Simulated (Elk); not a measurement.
## A self-consistent single point of Re (hypothetical double-hcp stacking, P6_3/mmc, 4 atoms in the cell; the real metal is hcp with 2) with Elk

Method of the run: PBE, all-electron FP-LAPW, Elk's shipped species files, default APW+lo basis (Elk 10.2.4).

Input:

```
tasks
  0

xctype
  20

rmtscf
  0.87

swidth
  0.00183747

maxscl
  100

scale
  1.889726125

avec
    2.7683262067   -0.0000000480    0.0000000000
   -1.3841630618    2.3974408450    0.0000000000
    0.0000000000    0.0000000000    8.9451070000

sppath
  'species/'

atoms
  1
  'Re.in'
  4
  0.0000000000  0.0000000000  0.0000000000    0.0 0.0 0.0
  0.0000000000  0.0000000000  0.5000000000    0.0 0.0 0.0
  0.3333333333  0.6666666667  0.2500000000    0.0 0.0 0.0
  0.6666666667  0.3333333333  0.7500000000    0.0 0.0 0.0

ngridk
  11 11 3
```

The program printed (abridged):

```
│ Elk code version 10.2.4 │

All units are atomic (Hartree, Bohr, etc.)

│ Ground-state run starting from atomic densities │

Lattice vectors :
   5.231378355     -0.9070685400E-07   0.000000000
  -2.615689099       4.530506598       0.000000000
   0.000000000       0.000000000       16.90380239

Unit cell volume      :    400.6335368
Brillouin zone volume :   0.6191449058

Muffin-tin inner radius fraction :   0.1000000000E-01

Nuclei treated as point charges

Species :    1 (Re)
 parameters loaded from : Re.in
 name : rhenium
 nuclear charge    :   -75.00000000
 electronic charge :    75.00000000
 atomic mass :    339434.5961
 muffin-tin radius :    2.436000000
 number of radial points in muffin-tin :    697
 atomic positions (lattice), magnetic fields (Cartesian) :
   1 :   0.00000000  0.00000000  0.00000000    0.00000000  0.00000000  0.00000000
   2 :   0.00000000  0.00000000  0.50000000    0.00000000  0.00000000  0.00000000
   3 :   0.33333333 -0.33333333  0.25000000    0.00000000  0.00000000  0.00000000
   4 :  -0.33333333  0.33333333 -0.25000000    0.00000000  0.00000000  0.00000000

Total number of atoms per unit cell :    4

Spin treatment :
 spin-unpolarised

Number of Bravais lattice symmetries :   24
Number of crystal symmetries         :   24
Crystal has inversion symmetry
Real symmetric eigensolver will be used

k-point grid :     11    11     3
k-point offset :    0.000000000       0.000000000       0.000000000
k-point set is reduced with full crystal symmetry group
Total number of k-points :       32

Muffin-tin radius times maximum |G+k| :    7.000000000
 using average radius
Maximum |G+k| for APW functions       :    2.873563218
Maximum (1/2)|G+k|²                   :    4.128682785
Maximum |G| for potential and density :    12.00000000
 potential will be trimmed for |G| > 2 gkmax
Constant for pseudocharge density :    7
Radial integration step length :    4

G-vector grid sizes :     20    20    70
Number of G-vectors :    11585

Maximum angular momentum used for
 APW functions                      :    8
 outer part of muffin-tin           :    6
 inner part of muffin-tin           :    1

Total nuclear charge    :   -300.0000000
Total core charge       :    184.0000000
Total valence charge    :    116.0000000
Total excess charge     :    0.000000000
Total electronic charge :    300.0000000

Effective Wigner radius, rₛ :   0.6831443472

Number of empty states         :   16
Total number of valence states :   74
Total number of core states    :  184

Total number of local-orbitals :  128

Exchange-correlation functional :     20     0     0
 Perdew-Burke-Ernzerhof, Phys. Rev. Lett. 77, 3865 (1996)
 gradient requirement :    1
 generalised gradient approximation (GGA)

Smearing type :    3
 Fermi-Dirac
Smearing width :   0.1837470000E-02
Effective electronic temperature (K) :    580.2271348

Mixing type :    3
 Broyden mixing, J. Phys. A: Math. Gen. 17, L317 (1984)

Kohn-Sham potential initialised from atomic data

│ Self-consistent loop started │
│ Loop number : 1 │
 total energy                :     -66869.0052307
│ Loop number : 2 │
 total energy                :     -66869.9259863
RMS change in Kohn-Sham potential (target) :   0.1950724147     (  0.1000000000E-05)
Absolute change in total energy (target)   :   0.9207556334     (  0.1000000000E-03)
│ Loop number : 3 │
 total energy                :     -66871.3423446
RMS change in Kohn-Sham potential (target) :   0.1839544790     (  0.1000000000E-05)
Absolute change in total energy (target)   :    1.646547154     (  0.1000000000E-03)
│ Loop number : 4 │
 total energy                :     -66871.6996729
RMS change in Kohn-Sham potential (target) :   0.1693770850     (  0.1000000000E-05)
Absolute change in total energy (target)   :   0.7689651760     (  0.1000000000E-03)
│ Loop number : 5 │
 total energy                :     -66871.9764885
RMS change in Kohn-Sham potential (target) :   0.1369674510     (  0.1000000000E-05)
Absolute change in total energy (target)   :   0.4690568489     (  0.1000000000E-03)
│ Loop number : 6 │
 total energy                :     -66872.4270549
RMS change in Kohn-Sham potential (target) :   0.5783445591E-01 (  0.1000000000E-05)
Absolute change in total energy (target)   :   0.5678306527     (  0.1000000000E-03)
│ Loop number : 7 │
 total energy                :     -66872.8883489
RMS change in Kohn-Sham potential (target) :   0.9447571270E-03 (  0.1000000000E-05)
Absolute change in total energy (target)   :   0.6032515983     (  0.1000000000E-03)
│ Loop number : 8 │
 total energy                :     -66872.5546018
RMS change in Kohn-Sham potential (target) :   0.2742517133E-03 (  0.1000000000E-05)
Absolute change in total energy (target)   :   0.1829341696     (  0.1000000000E-03)
│ Loop number : 9 │
 total energy                :     -66872.5282542
RMS change in Kohn-Sham potential (target) :   0.1308835835E-03 (  0.1000000000E-05)
Absolute change in total energy (target)   :   0.7208111211E-01 (  0.1000000000E-03)
│ Loop number : 10 │
 total energy                :     -66872.5372051
RMS change in Kohn-Sham potential (target) :   0.2532757152E-04 (  0.1000000000E-05)
Absolute change in total energy (target)   :   0.9069398511E-02 (  0.1000000000E-03)
│ Loop number : 11 │
 total energy                :     -66872.5391095
RMS change in Kohn-Sham potential (target) :   0.1575620350E-04 (  0.1000000000E-05)
Absolute change in total energy (target)   :   0.3629966523E-03 (  0.1000000000E-03)
│ Loop number : 12 │
 total energy                :     -66872.5388401
RMS change in Kohn-Sham potential (target) :   0.1076333395E-04 (  0.1000000000E-05)
Absolute change in total energy (target)   :   0.3601639910E-03 (  0.1000000000E-03)
│ Loop number : 13 │
 total energy                :     -66872.5398707
RMS change in Kohn-Sham potential (target) :   0.6654414867E-05 (  0.1000000000E-05)
Absolute change in total energy (target)   :   0.9406493919E-03 (  0.1000000000E-03)
│ Loop number : 14 │
 total energy                :     -66872.5396356
RMS change in Kohn-Sham potential (target) :   0.5632545754E-05 (  0.1000000000E-05)
Absolute change in total energy (target)   :   0.8178176358E-08 (  0.1000000000E-03)
│ Loop number : 15 │
 total energy                :     -66872.5400981
RMS change in Kohn-Sham potential (target) :   0.5086570297E-06 (  0.1000000000E-05)
Absolute change in total energy (target)   :   0.4625367292E-03 (  0.1000000000E-03)
│ Loop number : 16 │
 total energy                :     -66872.5401990
RMS change in Kohn-Sham potential (target) :   0.1152758053E-06 (  0.1000000000E-05)
Absolute change in total energy (target)   :   0.2165539627E-03 (  0.1000000000E-03)
│ Loop number : 17 │
 total energy                :     -66872.5402222
RMS change in Kohn-Sham potential (target) :   0.2022408949E-07 (  0.1000000000E-05)
Absolute change in total energy (target)   :   0.7731033838E-04 (  0.1000000000E-03)
Convergence targets achieved

│ Loop number : 18 │

Energies :
 Fermi                       :     0.539343186253
 sum of eigenvalues          :     -40933.9363529
 electron kinetic            :      75623.8818360
 core electron kinetic       :      72849.0018735
 Coulomb                     :     -141163.016228
 Coulomb potential           :     -114813.624542
 nuclear-nuclear             :     -5465.41308194
 electron-nuclear            :     -156581.581749
 Hartree                     :      20883.9786033
 Madelung                    :     -83756.2039564
 xc potential                :     -1744.19364643
 exchange                    :     -1315.14620779
 correlation                 :     -18.2587261432
 electron entropic           :    -0.898255543445E-03
 total energy                :     -66872.5402239

Density of states at Fermi energy :    82.93206121
 (states/Hartree/unit cell)

Estimated indirect band gap :   0.2168911399E-03
 from k-point     24 to k-point      9
Estimated direct band gap   :   0.5948690049E-02
 at k-point      4

Charges :
 core                        :    184.0000000
 valence                     :    116.0000000
 interstitial                :    8.024352459
 muffin-tins (core leakage)
  species :    1 (Re)
   atom    1                 :    73.00272930     (  0.8905851345E-06)
   atom    2                 :    73.00272930     (  0.8905851345E-06)
   atom    3                 :    72.98509447     (  0.8888406100E-06)
   atom    4                 :    72.98509447     (  0.8888406100E-06)
 total in muffin-tins        :    291.9756475
 total calculated charge     :    299.9831174
 total charge                :    300.0000000
 error                       :   0.1688257518E-01

│ Self-consistent loop stopped │
```

The run converged in 18 iterations. The count includes the last loop, which Elk runs after its targets are met.

The starting cell comes from a database of computed structures (which also holds hypothetical and non-ambient phases and stackings), without a prior relaxation at this level. Its lattice was rescaled by a random factor within 2.5 % of one. Spin-orbit coupling is off. Spin polarisation is off. Values depend on the basis (sphere radii, cutoffs, local orbitals), which need not be converged. The log's line on a gap gives a spacing of levels on this mesh, which the program prints for metals too.
